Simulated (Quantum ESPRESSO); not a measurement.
# A self-consistent single point of SrAl2 (Imma, 6 atoms in the cell) with Quantum ESPRESSO

Method: LDA (PZ), GBRV 1.5 ultrasoft (LDA) pseudopotentials (plane waves; Quantum ESPRESSO).

Input as run:

```fortran
&control
   calculation = 'scf'
   outdir = './out'
   pseudo_dir = './'
   tprnfor = .true.
   tstress = .true.
/
&system
   ibrav = 11
   celldm(1) = 9.30569930
   celldm(2) = 1.6476381519
   celldm(3) = 1.6441956768
   nat = 6
   ntyp = 2
   ecutwfc = 40
   ecutrho = 200
   occupations = 'smearing'
   smearing = 'gaussian'
   degauss = 0.0073499
/
&electrons
   conv_thr = 1e-10
/
ATOMIC_SPECIES
Sr    87.6200  sr_lda_v1.uspp.F.UPF
Al    26.9815  al_lda_v1.uspp.F.UPF
ATOMIC_POSITIONS crystal
Sr   -0.44967000    0.25000000    0.30033000
Sr    0.44967000   -0.25000000    0.69967000
Al   -0.16063000    0.56854000    0.27083000
Al    0.16063000   -0.56854000    0.72917000
Al    0.83937000   -0.06854000    0.90791000
Al   -0.83937000    0.06854000    0.09209000
K_POINTS automatic
6 6 6  0 0 0
```

Output (repeated stretches shortened):

```
     G-vector sticks info
     --------------------
     sticks:   dense  smooth     PW     G-vecs:    dense   smooth      PW
     Sum        1597    1285    381                52217    37363    6023

     bravais-lattice index     =           11
     lattice parameter (alat)  =       9.3057  a.u.
     unit-cell volume          =    1091.5217 (a.u.)^3
     number of atoms/cell      =            6
     number of atomic types    =            2
     number of electrons       =        32.00
     number of Kohn-Sham states=           20
     kinetic-energy cutoff     =      40.0000  Ry
     charge density cutoff     =     200.0000  Ry
     scf convergence threshold =      1.0E-10
     mixing beta               =       0.7000
     number of iterations used =            8  plain     mixing
     Exchange-correlation= SLA  PZ   NOGX NOGC
                           (   1   1   0   0   0   0   0)

     crystal axes: (cart. coord. in units of alat)
               a(1) = (   0.500000   0.823819   0.822098 )
               a(2) = (  -0.500000   0.823819   0.822098 )
               a(3) = (  -0.500000  -0.823819   0.822098 )

     reciprocal axes: (cart. coord. in units 2 pi/alat)
               b(1) = (  1.000000  0.000000  0.608200 )
               b(2) = ( -1.000000  0.606929  0.000000 )
               b(3) = (  0.000000 -0.606929  0.608200 )

     ./sr_lda_v1.uspp.F.UPF
     Pseudo is Ultrasoft + core correction, Zval = 10.0
     Using radial grid of  883 points,  6 beta functions with:
     Q(r) pseudized with  6 coefficients,  rinner =    1.400   1.400   1.400
                                                       1.400   1.400

     ./al_lda_v1.uspp.F.UPF
     Pseudo is Ultrasoft + core correction, Zval =  3.0
     Using radial grid of  893 points,  3 beta functions with:
     Q(r) pseudized with  8 coefficients,  rinner =    0.900   0.900   0.900
                                                       0.900   0.900

     atomic species   valence    mass     pseudopotential
     Sr               10.00    87.62000     Sr( 1.00)
     Al                3.00    26.98150     Al( 1.00)

      8 Sym. Ops., with inversion, found ( 4 have fractional translation)

   Cartesian axes

     site n.     atom                  positions (alat units)
         1        Sr     tau(   1) = (  -0.5000000  -0.4119095   0.0827524  )
         2        Sr     tau(   2) = (   0.0000000  -0.4119095   0.7393455  )
         3        Al     tau(   3) = (  -0.5000000   0.1129291   0.5579907  )
         4        Al     tau(   4) = (   0.0000000  -0.9367482   0.2641072  )
         5        Al     tau(   5) = (   0.0000000  -0.1129291   1.3800885  )
         6        Al     tau(   6) = (  -0.5000000  -0.7108900  -0.5579907  )

     number of k points=    46  Gaussian smearing, width (Ry)=  0.0073
                       cart. coord. in units 2pi/alat
        k(    1) = (   0.0000000   0.0000000   0.0000000), wk =   0.0092593
        k(    2) = (   0.0000000  -0.1011549   0.1013667), wk =   0.0370370
        k(    3) = (   0.0000000  -0.2023098   0.2027334), wk =   0.0370370
   [... 43 lines left out ...]

     Dense  grid:    52217 G-vectors     FFT dimensions: (  54,  54,  54)

     Smooth grid:    37363 G-vectors     FFT dimensions: (  48,  48,  48)

     Initial potential from superposition of free atoms

     starting charge      31.9371, renormalised to      32.0000

     negative rho (up, down):  1.269E-01 0.000E+00

     Self-consistent Calculation

     iteration #  1     ecut=    40.00 Ry     beta= 0.70
     Davidson diagonalization with overlap
     ethr =  1.00E-02,  avg # of iterations =  2.3

     Threshold (ethr) on eigenvalues was too large:
     Diagonalizing with lowered threshold

     Davidson diagonalization with overlap
     ethr =  6.03E-04,  avg # of iterations =  2.0

     negative rho (up, down):  1.283E-01 0.000E+00

     total energy              =    -167.03423004 Ry
     estimated scf accuracy    <       0.19964433 Ry

     iteration #  2     ecut=    40.00 Ry     beta= 0.70
     Davidson diagonalization with overlap
     ethr =  6.24E-04,  avg # of iterations =  3.3

     negative rho (up, down):  1.301E-01 0.000E+00

     total energy              =    -167.06835718 Ry
     estimated scf accuracy    <       0.15092721 Ry

     iteration #  3     ecut=    40.00 Ry     beta= 0.70
     Davidson diagonalization with overlap
     ethr =  4.72E-04,  avg # of iterations =  2.1

     negative rho (up, down):  1.310E-01 0.000E+00

     total energy              =    -167.10175070 Ry
     estimated scf accuracy    <       0.00769360 Ry

   [... 5 blocks of this kind left out ...]

     iteration #  9     ecut=    40.00 Ry     beta= 0.70
     Davidson diagonalization with overlap
     ethr =  8.98E-11,  avg # of iterations =  4.3

     negative rho (up, down):  1.310E-01 0.000E+00

     total energy              =    -167.10356126 Ry
     estimated scf accuracy    <          6.9E-09 Ry

     iteration # 10     ecut=    40.00 Ry     beta= 0.70
     Davidson diagonalization with overlap
     ethr =  2.16E-11,  avg # of iterations =  2.5

     negative rho (up, down):  1.310E-01 0.000E+00

     End of self-consistent calculation

          k = 0.0000 0.0000 0.0000 (  4677 PWs)   bands (ev):

   -29.3378 -29.3198 -11.5100 -11.4596 -11.4010 -11.4005 -11.3633 -11.3232
    -1.5599   1.3627   2.6592   3.7429   4.0488   4.8248   4.9332   5.6404
     6.3273   7.3854   7.3880   7.7780

          k = 0.0000-0.1012 0.1014 (  4657 PWs)   bands (ev):

   -29.3370 -29.3206 -11.5099 -11.4535 -11.4030 -11.4017 -11.3612 -11.3324
    -1.4367   1.0942   2.6614   3.5748   4.6535   4.7012   5.1784   5.2257
     6.5218   7.1867   7.2959   7.6832

   [... 44 blocks of this kind left out ...]

     the Fermi energy is     6.3235 ev

!    total energy              =    -167.10356126 Ry
     estimated scf accuracy    <          1.3E-11 Ry
     smearing contrib. (-TS)   =      -0.00064404 Ry
     internal energy E=F+TS    =    -167.10291722 Ry

     The total energy is F=E-TS. E is the sum of the following terms:
     one-electron contribution =     -36.38162935 Ry
     hartree contribution      =      27.12203196 Ry
     xc contribution           =     -52.90107365 Ry
     ewald contribution        =    -104.94224618 Ry

     convergence has been achieved in  10 iterations

     negative rho (up, down):  1.310E-01 0.000E+00

     Forces acting on atoms (cartesian axes, Ry/au):

     atom    1 type  1   force =    -0.00000000    0.00000000   -0.00596369
     atom    2 type  1   force =    -0.00000000   -0.00000000    0.00596369
     atom    3 type  2   force =     0.00000000    0.00087171    0.00062284
     atom    4 type  2   force =     0.00000000   -0.00087171   -0.00062284
     atom    5 type  2   force =     0.00000000   -0.00087171    0.00062284
     atom    6 type  2   force =     0.00000000    0.00087171   -0.00062284

     Total force =     0.008702     Total SCF correction =     0.000003

     negative rho (up, down):  1.310E-01 0.000E+00
          total   stress  (Ry/bohr**3)                   (kbar)     P=      -53.72
  -0.00039704   0.00000000  -0.00000000          -58.41        0.00       -0.00
   0.00000000  -0.00035357  -0.00000000            0.00      -52.01       -0.00
   0.00000000  -0.00000000  -0.00034500            0.00       -0.00      -50.75

   JOB DONE.
```

The run converged in 10 iterations.

The starting cell comes from a database of computed structures (which also holds hypothetical and non-ambient phases and stackings), without a prior relaxation at this level. Its lattice was rescaled by a random factor within 2.5 % of one. With a pressure of about -5 GPa the cell is away from its equilibrium volume at this level.

Cost on one core of a shared machine: roughly 80 s.
